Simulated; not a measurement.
## Response to strain in GaP

Consider GaP in the zinc blende structure (space group F-43m, No. 216; a = 5.3914 Å). Axes: x, y, z lie along the cube axes.

Strains are applied to the cell and any free atomic positions relax.

The values are results of LDA (PAW, spin-orbit coupling left out), not measurements.

Notes on the quantities. energy relative to the base: free energy F.

```csv
variant,energy relative to the base,smallest direct gap,gap character,band gap
base,0 meV/atom,1.88 eV,–,1.38 eV
tensor shear ε_xy = +1.43 %,+3.6 meV/atom,1.72 eV,"indirect, Γ → X",1.16 eV
tensor shear ε_xy = +0.86 %,+1.3 meV/atom,1.80 eV,"indirect, Γ → k = (0.455, 0.455, 0) in the run's primitive reciprocal basis",1.28 eV
tensor shear ε_xy = +1.71 %,+5.1 meV/atom,1.69 eV,"indirect, Γ → X",1.09 eV
tensor shear ε_xy = +1.14 %,+2.3 meV/atom,1.76 eV,"indirect, Γ → X",1.22 eV
tensor shear ε_xy = +2.00 %,+7.0 meV/atom,1.64 eV,"indirect, Γ → X",1.02 eV
tensor shear ε_xy = +0.57 %,+0.6 meV/atom,1.83 eV,"indirect, Γ → k = (0.455, 0.455, 0) in the run's primitive reciprocal basis",1.33 eV
tensor shear ε_xy = +0.29 %,+0.2 meV/atom,1.86 eV,"indirect, Γ → k = (0.455, 0.455, 0) in the run's primitive reciprocal basis",1.36 eV
```

No phonon test of stability was made. k-point labels follow each cell's own Brillouin zone.
